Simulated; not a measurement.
Defect migration in orthorhombic SrSnO3: interstitial Li, charge state +1. Method: PBE, PAW (plane waves to 420 eV).

Cell of 80 host sites held at the relaxed PBE lattice; one k-point at (0.250, 0.250, 0.250); Fermi-Dirac width 0.01 eV, spin-restricted; finite-size errors left in. Static, classical nuclei. The charge state is imposed; whether it is stable for some Fermi level was not computed. Sites that were not tried may lie lower.

Barriers: single points on a 2×2×2 k-point mesh shifted by half a step at the bands' geometries.

The step: a direct jump of one Li atom. Atoms about the jump, Cartesian Å from the middle of the jump, before and after:

| atom | x0 | y0 | z0 | x1 | y1 | z1 |
|---|---|---|---|---|---|---|
| Li1 | 0.00 | -0.64 | 0.00 | 0.00 | 0.64 | 0.00 |
| O2 | -1.64 | -0.04 | -0.53 | -1.64 | 0.04 | -0.53 |
| O3 | 1.17 | -0.03 | 1.27 | 1.17 | 0.03 | 1.27 |
| O4 | -0.30 | 2.40 | 0.62 | -0.32 | 2.35 | 0.62 |
| O5 | -0.32 | -2.35 | 0.62 | -0.30 | -2.40 | 0.62 |
| Sr6 | -1.49 | 0.04 | 2.08 | -1.49 | -0.04 | 2.08 |
| Sr7 | 1.89 | 0.11 | -1.34 | 1.89 | -0.11 | -1.34 |
| Sn8 | -1.52 | 2.02 | -1.02 | -1.63 | 2.14 | -1.08 |
| Sn9 | -1.63 | -2.14 | -1.08 | -1.52 | -2.02 | -1.02 |
| O10 | 0.17 | 1.72 | -2.24 | 0.17 | 1.67 | -2.14 |
| O11 | 0.17 | -1.67 | -2.14 | 0.17 | -1.72 | -2.24 |
| Sn12 | 1.36 | 2.01 | 1.82 | 1.39 | 2.06 | 1.87 |
| Sn13 | 1.39 | -2.06 | 1.87 | 1.36 | -2.01 | 1.82 |
| O14 | 2.63 | 2.32 | 0.16 | 2.63 | 2.34 | 0.19 |
| O15 | 2.63 | -2.34 | 0.19 | 2.63 | -2.32 | 0.16 |
| O16 | 0.13 | -1.71 | 3.51 | 0.11 | -1.69 | 3.48 |
| O17 | 0.11 | 1.69 | 3.48 | 0.13 | 1.71 | 3.51 |
| O18 | -3.22 | -2.41 | 0.19 | -3.18 | -2.36 | 0.22 |
| O19 | -3.18 | 2.36 | 0.22 | -3.22 | 2.41 | 0.19 |

Problem. Predict the transition state.

Solution. 
```csv
atom,x,y,z
Li1,-0.10,0.00,0.18
O2,-1.73,0.00,-0.59
O3,1.34,0.00,1.31
O4,-0.33,2.14,0.64
O5,-0.33,-2.14,0.64
Sr6,-1.56,0.00,2.16
Sr7,1.88,0.00,-1.35
Sn8,-1.56,2.06,-1.06
Sn9,-1.56,-2.05,-1.06
O10,0.17,1.70,-2.23
O11,0.17,-1.69,-2.23
Sn12,1.38,2.03,1.83
Sn13,1.38,-2.02,1.83
O14,2.64,2.36,0.16
O15,2.64,-2.35,0.17
O16,0.12,-1.69,3.49
O17,0.13,1.70,3.50
O18,-3.19,-2.40,0.20
O19,-3.19,2.40,0.20
```
It lies 0.13 eV above the start and 0.13 eV above the end. The check of the saddle point's order was inconclusive, and it lies on a symmetry element of the cell, where a band can be held.
